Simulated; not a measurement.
**Carrier doping in Mg3Sb2**

The parent structure is Mg3Sb2 (space group P-3m1, No. 164; a = 4.551 Å, c = 7.181 Å).

Carriers are added at fixed cell with a uniform background; the Fermi–Dirac width is that of 300 K.

Calculations: PBEsol, PAW, 420 eV (no SOC).

Notes on the quantities. Fermi level from band edge: Fermi level relative to the doped band's edge (positive inside the band; to 0.05 eV).

```json
[
 {"case": "undoped", "gap between the host's bands": "0.15 eV", "largest internal atomic displacement": "–", "Fermi level from band edge": "–"},
 {"case": "electrons 3.0×10^21 cm⁻³", "gap between the host's bands": "(withheld)", "largest internal atomic displacement": "–", "Fermi level from band edge": "+0.50 eV"},
 {"case": "electrons 7.0×10^21 cm⁻³", "gap between the host's bands": "(withheld)", "largest internal atomic displacement": "0.023 Å", "Fermi level from band edge": "+0.95 eV"},
 {"case": "electrons 1.0×10^22 cm⁻³", "gap between the host's bands": "0.16 eV", "largest internal atomic displacement": "0.039 Å", "Fermi level from band edge": "+1.15 eV"},
 {"case": "holes 3.0×10^21 cm⁻³", "gap between the host's bands": "0.21 eV", "largest internal atomic displacement": "(withheld)", "Fermi level from band edge": "+0.70 eV"},
 {"case": "holes 7.0×10^21 cm⁻³", "gap between the host's bands": "0.28 eV", "largest internal atomic displacement": "0.056 Å", "Fermi level from band edge": "+0.85 eV"},
 {"case": "holes 1.0×10^22 cm⁻³", "gap between the host's bands": "(withheld)", "largest internal atomic displacement": "0.095 Å", "Fermi level from band edge": "+0.95 eV"}
]
```

Question: What belongs in the blanks?

Answer: 
- electrons 3.0×10^21 cm⁻³, gap between the host's bands: 0.18 eV
- electrons 7.0×10^21 cm⁻³, gap between the host's bands: 0.17 eV
- holes 3.0×10^21 cm⁻³, largest internal atomic displacement: 0.020 Å
- holes 1.0×10^22 cm⁻³, gap between the host's bands: 0.34 eV

Charged cell with a jellium background: band edges are those of the host's band count, energies are not comparable with the neutral cell, and many-body gap narrowing is missing. Spin-orbit coupling, missing from the scalar runs, can matter with Sb. Stability against distortions was not tested. A zero or small gap of Mg3Sb2 can be the functional's error rather than a property of the material.
